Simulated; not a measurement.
The starting structures come from a database of crystals and need not be the phases stable at ambient conditions.

By PBEsol, the system below comes out a metal.

A figure of merit of an interconnect metal is its ballistic conductance per area.

```yaml
crystal:
  lattice:
    - [3.67367, 0.00000, 0.00000]
    - [0.00000, 5.19535, 0.00000]
    - [0.00000, 2.59768, 2.59768]
  atoms:
    - { symbol: Fe, position: [0.50000, 0.00000, 0.50000] }
    - { symbol: Fe, position: [0.50000, 0.50000, 0.50000] }
    - { symbol: Fe, position: [0.00000, 0.50000, 0.00000] }
    - { symbol: Fe, position: [0.00000, 0.00000, 0.00000] }
    - { symbol: N, position: [0.50000, 0.50000, 0.00000] }
```

Space group of this cell: Pm-3m. The cell is taken as given; by PBEsol its mean pressure is 2.6 GPa.

Signs of the converged moments (0: under 0.4 μB), in the order of the atoms: + + + + 0. The first three Fe atoms carry 1.4 μB each and the fourth 3.0 μB. The total moment of the cell is 7.5 μB; the site moments, which are assigned to regions around the atoms, need not add up to it. This is a state of reduced moment in a cell smaller than the measured one of Fe₄N, whose total moment is larger.

The current flows along the normal of the first two printed cell vectors, the (110) plane of the conventional cell. No spin-orbit coupling; the value is a mean over 0.1 eV about the Fermi level. The run is spin-polarised; the ferromagnetic order is imposed and was not compared with others.

State the ballistic conductance per area according to PBEsol run with an electronic-structure code.

0.95 × 10¹⁵ S/m² for both spins, 0.43 from spin up and 0.51 from spin down (polarisation -8 %).
